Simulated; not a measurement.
Results of PBEsol+SOC (PAW) for rutile OsO2.

Numerical settings: plane-wave cutoff 520 eV, 12×12×18 k mesh (along the axes of the cell as run), Fermi–Dirac smearing 0.05 eV, PAW data made under PBE.

Energies at three volumes about the minimum:

| V (Å³/atom) | E − E_lowest (meV/atom) |
|---|---|
| 10.373 | 3.99 |
| 10.584 | 0.00 |
| 10.796 | 3.70 |

Q: Fit a parabola by hand: where is the minimum, and what is the bulk modulus?

A: Slopes: (0.00 − 3.99)/(10.584 − 10.373) = -18.910 and (3.70 − 0.00)/(10.796 − 10.584) = 17.453 meV/Å³. Curvature E″ = 2 × (17.453 − (-18.910))/(10.796 − 10.373) = 171.929 meV/Å⁶. From the middle of the first interval, the slope vanishes at V0 = 10.4785 − (-18.910)/171.929 = 10.588 Å³/atom. B = V0 E″ = 10.588 × 171.929 meV/Å³ × 0.1602 GPa per meV/Å³ = 292 GPa. The full Birch–Murnaghan fit to all volumes gives V0 = 10.584 Å³/atom and B0 = 290 GPa.

Shape and atoms are relaxed at each volume.

Note: the run has no spin polarisation, so it can have missed a magnetic state; the bulk modulus comes from volumes at which shape and atoms were relaxed.

The program is a code for electronic structure.
